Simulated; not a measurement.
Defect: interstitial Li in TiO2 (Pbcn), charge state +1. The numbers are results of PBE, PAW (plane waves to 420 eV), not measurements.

96-site cell at the relaxed PBE lattice, the Γ point alone, smearing 0.01 eV, spin-restricted, no finite-size correction. No zero-point or tunnelling terms. The charge state is imposed; whether it is stable for some Fermi level was not computed. Sites that were not tried may lie lower.

Image 4 of the converged band (Li moves alone to another site), 0.82 eV above the start, with the true forces in eV/Å:

```xyz
97
Lattice="9.158 0.000 0.000 0.000 11.148 0.000 0.000 0.000 9.846" Properties=species:S:1:pos:R:3:forces:R:3 pbc="T T T"
Ti     2.307     3.785     3.710    0.0017    0.0179   -0.0005
Ti     2.283     3.780     8.644    0.0073    0.0257    0.0006
Ti     2.250     9.369     3.671    0.0103    0.0168   -0.0101
Ti     2.256     9.338     8.581    0.0068   -0.0038    0.0289
Ti     6.904     3.824     3.807   -0.0029   -0.0313   -0.0293
Ti     6.890     3.747     8.607   -0.0051   -0.0147    0.0301
Ti     6.870     9.364     3.670   -0.0163   -0.0098    0.0126
Ti     6.812     9.143     8.512    0.0085   -0.0777    0.0239
Ti     2.323     1.793     1.295    0.0040    0.0101    0.0356
Ti     2.303     1.765     6.139   -0.0064    0.0270   -0.0274
Ti     2.272     7.379     1.219   -0.0058    0.0055    0.0007
Ti     2.271     7.363     6.135   -0.0080    0.0036   -0.0023
Ti     6.894     2.014     1.409   -0.0102   -0.1689   -0.0236
Ti     6.856     1.761     6.190    0.0027    0.0022    0.0086
Ti     6.854     7.373     1.247    0.0137   -0.0090    0.0159
Ti     6.827     7.325     6.080   -0.0041   -0.0180   -0.0074
Ti     0.026     4.604     1.270   -0.0319   -0.0241   -0.0021
Ti     0.050     4.584     6.176   -0.0184   -0.0003    0.0054
Ti    -0.039    10.169     1.206   -0.0386   -0.0145    0.0038
Ti    -0.082    10.156     6.207   -0.0028   -0.0017   -0.0017
Ti     4.571     4.616     1.211    0.0383   -0.0327    0.0177
Ti     4.577     4.559     6.175    0.0227   -0.0012   -0.0043
Ti     4.529    10.114     1.219    0.0788    0.0214   -0.0234
Ti     4.527    10.164     6.115    0.0022   -0.0148    0.0179
Ti     0.054     0.943     3.735   -0.0215    0.0043   -0.0089
Ti     0.100     1.022     8.652    0.0911    0.0127   -0.0104
Ti    -0.011     6.576     3.691    0.0139   -0.0044   -0.0017
Ti    -0.015     6.541     8.631    0.0093   -0.0150    0.0072
Ti     4.653     0.978     3.654   -0.0199   -0.0061    0.0340
Ti     4.494     0.980     8.612   -0.0696    0.0073    0.0123
Ti     4.533     6.565     3.682   -0.0103   -0.0088   -0.0031
Ti     4.540     6.534     8.588   -0.0220   -0.0073    0.0120
O      3.362     3.447     0.408   -0.0016   -0.0005   -0.0001
O      3.339     3.440     5.338   -0.0097   -0.0016    0.0014
O      3.295     8.993     0.394    0.0196    0.0240    0.0098
O      3.311     9.018     5.312    0.0043    0.0130    0.0143
O      7.916     3.481     0.425   -0.0040   -0.0082    0.0071
O      7.927     3.454     5.373   -0.0128   -0.0099   -0.0084
O      7.878     9.070     0.389    0.0316   -0.0594    0.0201
O      7.892     9.019     5.323   -0.0029   -0.0018    0.0197
O      1.257     2.118     4.544   -0.0064    0.0036    0.0079
O      1.291     2.151     9.470   -0.0039    0.0085    0.0147
O      1.229     7.696     4.519    0.0002   -0.0020    0.0096
O      1.214     7.690     9.443    0.0091    0.0021    0.0057
O      5.844     2.122     4.541   -0.0144   -0.0056    0.0128
O      5.864     1.970     9.478   -0.0219    0.0306   -0.0083
O      5.803     7.687     4.500    0.0055    0.0027    0.0090
O      5.812     7.631     9.442    0.0017   -0.0020    0.0154
O      3.538     4.914     2.875   -0.0004    0.0020    0.0049
O      3.531     4.905     7.792    0.0015    0.0066    0.0009
O      3.529    10.479     2.857   -0.0013    0.0049    0.0155
O      3.485    10.486     7.751    0.0083    0.0017    0.0319
O      8.118     4.917     2.880   -0.0003   -0.0056   -0.0004
O      8.109     4.887     7.800    0.0033   -0.0040    0.0011
O      8.113    10.488     2.866   -0.0060   -0.0029    0.0129
O      8.029    10.468     7.845   -0.0407    0.0128    0.0568
O      1.100     0.665     2.124   -0.0174   -0.0018    0.0135
O      1.048     0.658     7.003    0.0013    0.0047    0.0064
O      1.036     6.236     2.065    0.0057    0.0067    0.0020
O      1.031     6.229     6.987    0.0058    0.0045   -0.0009
O      5.670     0.679     2.047   -0.0453    0.0067    0.0664
O      5.618     0.645     7.007   -0.0054    0.0057    0.0350
O      5.616     6.247     2.068    0.0044   -0.0080    0.0019
O      5.611     6.216     6.983   -0.0008   -0.0008    0.0038
O      1.059     4.903     4.537   -0.0055    0.0045    0.0020
O      1.046     4.915     9.460   -0.0035    0.0085    0.0000
O      1.024    10.474     4.557   -0.0104   -0.0073    0.0203
O      1.047    10.492     9.437   -0.0121    0.0119    0.0105
O      5.624     4.924     4.560   -0.0009   -0.0084   -0.0031
O      5.625     4.855     9.457   -0.0015    0.0065    0.0016
O      5.621    10.486     4.513   -0.0024   -0.0034    0.0218
O      5.520    10.329     9.390    0.0645    0.0487    0.0775
O      3.521     0.638     0.410   -0.0114    0.0170    0.0095
O      3.543     0.659     5.309   -0.0140   -0.0023    0.0258
O      3.523     6.220     0.403    0.0036    0.0025    0.0003
O      3.511     6.233     5.323    0.0043    0.0005   -0.0019
O      8.238     0.753     0.497   -0.0700   -0.0067    0.0207
O      8.112     0.649     5.353   -0.0078   -0.0034    0.0247
O      8.107     6.257     0.405    0.0028   -0.0156   -0.0004
O      8.101     6.221     5.306    0.0014   -0.0029    0.0052
O      1.260     3.455     2.076   -0.0041    0.0002    0.0009
O      1.248     3.443     7.012   -0.0129    0.0064    0.0079
O      1.226     9.029     2.061   -0.0056    0.0081    0.0006
O      1.201     9.015     6.991   -0.0027    0.0105    0.0151
O      5.847     3.483     2.108    0.0078   -0.0277   -0.0202
O      5.816     3.423     7.008   -0.0012    0.0099    0.0037
O      5.810     9.023     2.055    0.0091   -0.0114    0.0236
O      5.774     8.983     6.931    0.0014   -0.0032    0.0321
O      3.371     2.133     2.871   -0.0164    0.0085    0.0068
O      3.334     2.133     7.782   -0.0199    0.0154    0.0036
O      3.315     7.697     2.850    0.0003    0.0059    0.0123
O      3.316     7.687     7.779    0.0010    0.0049    0.0073
O      7.962     2.150     2.938   -0.0096   -0.0195    0.0109
O      7.916     2.086     7.829   -0.0107   -0.0304    0.0244
O      7.910     7.707     2.859    0.0019   -0.0064    0.0137
O      7.882     7.656     7.758    0.0012   -0.0023    0.0089
Li     6.823    11.473    -0.401    0.1986    0.2643   -0.8595
```
